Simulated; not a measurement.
Starting geometry of a relaxation of a model of amorphous Ti24Al12C12, as a machine-learned potential (CHGNet) left it. It is a model cell: composition and starting density were chosen by hand, and all elements were melted together.

```xyz
48
Lattice="8.7539 0.0000 0.0000 0.0000 8.7539 0.0000 0.0000 0.0000 8.7539" Properties=species:S:1:pos:R:3 pbc="T T T"
Ti     3.8017     4.9034     2.8231
Ti     7.6616     4.3628     8.1444
Ti     3.2471     1.4502     7.7276
Ti     1.8415     4.8356     7.7644
Ti     2.6224     6.6717     4.9836
Ti     5.7308     6.3083     1.0962
Ti     4.2302     6.5049     7.2554
Ti     2.9367     7.1744     1.2756
Ti     4.9184     0.0397     5.7306
Ti     8.5687     6.1493     5.6944
Ti     7.8199     0.2885     5.4254
Ti     0.6019     7.7542     3.2238
Ti     1.9281     0.8235     5.3926
Ti     6.0209     4.6797     5.8489
Ti     4.6938     3.9592     8.5320
Ti     7.0518     7.1805     7.6338
Ti     7.0131     4.3432     2.6300
Ti     0.9427     4.7104     3.6179
Ti     6.0300     6.6157     3.9945
Ti     3.2707     3.7883     5.6307
Ti     1.2829     7.8371     7.5773
Ti     0.3163     6.0509     1.1316
Ti     8.7271     3.2338     5.5828
Ti     7.9295     8.5928     1.0686
Al     0.2180     1.7160     7.7484
Al     3.6128     0.0772     3.3128
Al     8.4791     1.8036     3.2141
Al     1.8174     0.9811     1.2655
Al     6.1919     0.3279     2.9352
Al     5.4010     2.4591     4.2449
Al     6.8570     2.2642     0.8738
Al     0.7136     3.3432     1.2039
Al     2.3791     2.5215     3.3895
Al     6.1990     2.1031     6.9367
Al     5.2222     0.0679     0.1942
Al     4.3207     2.1957     1.6778
C      4.3808     5.5281     4.9871
C      3.6010     5.4724     0.4461
C      0.8132     7.9040     5.3478
C      1.0810     7.9604     1.0063
C      3.1710     8.2717     6.6577
C      6.6111     7.3863     5.7237
C      1.5286     4.8041     5.6665
C      7.4465     6.6682     2.2897
C      7.6076     4.7489     4.4876
C      2.0877     6.2298     2.9276
C      5.9746     5.4393     7.8753
C      0.1134     6.0545     7.8088
```

Computed with PBE, scalar-relativistic without spin-orbit coupling (plane waves to 420 eV, PAW). Sampling: one k-point at (1/4, 1/4, 1/4); Fermi-Dirac width 0.1 eV; no spin polarisation. One k-point is coarse where levels lie close to the Fermi energy, as here: forces can move by some tenths of an eV/Å on a denser mesh. The cell may change its volume and shape.

Cut-offs for bonds: Ti-Ti 3.90 Å, Ti-Al 3.46 Å, Ti-C 2.84 Å, Al-Al 3.00 Å, Al-C 2.36 Å, C-C 1.82 Å.

Task: What does the relaxation do?

Result: The energy falls by 42 meV/atom in 23 steps, and the largest force component goes from 0.90 to 0.021 eV/Å. Self-consistency was reached. The volume changes by +1.1 %, to 678.4 Å³ (the energy change holds a step of up to some meV/atom where a fresh plane-wave basis is taken at the new cell). Stress components of up to 0.1 GPa stay. Mean coordination at one set of cut-offs (metal atoms count anions alone where O, N, F or Cl are present): Ti 15.29 to 15.42, Al 10.58 to 10.08, C 6.00 to 6.08.

Task: Which 6 atoms move most, and how (Å, apart from the cell's own change and a common shift)?

Result: 
```csv
atom,dx,dy,dz
C44,0.24,-0.81,-0.41
Al26,-0.05,0.63,0.47
Ti22,0.77,0.01,-0.13
Ti24,-0.05,-0.62,0.46
Ti8,0.35,0.46,0.39
C37,0.09,-0.34,-0.55
```
